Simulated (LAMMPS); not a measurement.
Symmetric tilt boundaries about [1-10] in Cu (fcc) at 0 K, each the lowest of many starting structures.

Computed with machine-learned potential (static), pair style snap, file Cu_Zuo_JPCA2020.quadratic.snap, run in LAMMPS.

```csv
rotation (°),energy,Σ,excess volume,plane
38.9,0.592 J/m²,9,0.17 Å,(114)
70.5,0.585 J/m²,3,0.11 Å,(112)
109,0.005 J/m²,3,0.01 Å,(111)
130,0.691 J/m²,11,0.27 Å,(332)
```
